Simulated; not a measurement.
For zinc blende GaP at 725 K, quasi-harmonic approximation with LDA density-functional theory (plane waves, PAW) gives a volume expansion coefficient α_V = 19.47 × 10⁻⁶ K⁻¹, an isothermal bulk modulus B_T = 82.4 GPa, a molar volume V_m = 23.931 cm³/mol and C_V = 48.69 J/(mol K). Dynamical quadrupoles are not included, which affects long acoustic waves in this non-centrosymmetric crystal.

### Question
Work out the Grüneisen parameter, C_P and the adiabatic bulk modulus.

### Answer
γ = α_V B_T V_m / C_V = 0.79. C_P − C_V = α_V² B_T V_m T = 0.54 J/(mol K), so C_P = 49.23 J/(mol K). B_S = B_T C_P/C_V = B_T (1 + α_V γ T) = 83.3 GPa.

The program is a first-principles code.
